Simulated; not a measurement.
CsPbBr3 (Pm-3m), PBE with spin-orbit coupling, rigid bands: Condition of this run: functional PBE, cell relaxed with it. band gap 0.56 eV, N_c = 1.16e18 cm⁻³ and N_v = 1.17e18 cm⁻³ at 300 K, conductivity masses of 0.137 mₑ (electrons) and 0.144 mₑ (holes). Take k_BT = 0.02585 eV.

**Question.** Find the intrinsic carrier density and the intrinsic Fermi level.

**Answer.** n_i = √(N_c N_v) exp(−E_g/2k_BT) = 1.16e18 × exp(−10.83) = 2.3e13 cm⁻³. The level lies (k_BT/2) ln(N_v/N_c) = 0 meV from mid-gap (positive towards the conduction band). Each 0.1 eV added to the gap lowers n_i by a factor of 6.9.

**Question.** What built-in voltage has an abrupt junction with N_A = 1e17 and N_D = 1e17 cm⁻³, all dopants ionised?

**Answer.** V_bi = E_g/e − (k_BT/e) ln(N_c N_v/(N_A N_D)) = 0.56 − 0.02585 × 4.91 = 0.43 V. It follows the computed gap one for one.

**Question.** What thermal injection velocity √(2k_BT/πm) limits a ballistic channel?

**Answer.** 1.45e7 cm/s for electrons and 1.42e7 cm/s for holes, a ratio of √(m_h/m_e) = 1.03, for dilute carriers.

Rigid, parabolic bands with the computed gap; masses take one relaxation time for all states.

CsPbBr3 (Pm-3m): a high-temperature phase held by its symmetry.
